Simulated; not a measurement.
Response to strain in CdGa2Se4

The reference is CdGa₂Se₄ (space group I-4, No. 82; a = 5.726 Å, c = 10.781 Å). Axes: x, y, z lie along a, b, c of the conventional cell.

Strains are applied to the cell and any free atomic positions relax.

Computed with an electronic-structure code, PBEsol, PAW, cutoff 420 eV, no spin-orbit coupling.

Notes on the quantities. energy relative to the base: free energy F.

| variant | band gap | electron mass | shortest interatomic distance | energy relative to the base |
|---|---|---|---|---|
| base | 1.37 eV | 0.18 mₑ along c, 0.11 mₑ across (at Γ) | 2.422 Å | 0 meV/atom |
| uniaxial strain ε_zz = −3.00 % | 1.42 eV | 0.21 mₑ along z, 0.11 mₑ across (at Γ) | 2.409 Å | +3.9 meV/atom |
| uniaxial strain ε_zz = −2.25 % | 1.41 eV | 0.20 mₑ along z, 0.11 mₑ across (at Γ) | 2.411 Å | +2.2 meV/atom |
| uniaxial strain ε_zz = −1.50 % | 1.40 eV | 0.19 mₑ along z, 0.11 mₑ across (at Γ) | 2.415 Å | +1.0 meV/atom |
| uniaxial strain ε_zz = −0.75 % | 1.38 eV | 0.19 mₑ along z, 0.11 mₑ across (at Γ) | 2.418 Å | +0.2 meV/atom |

Effective masses come from finite differences of ±0.01 Å⁻¹. Stability against distortions was not tested.
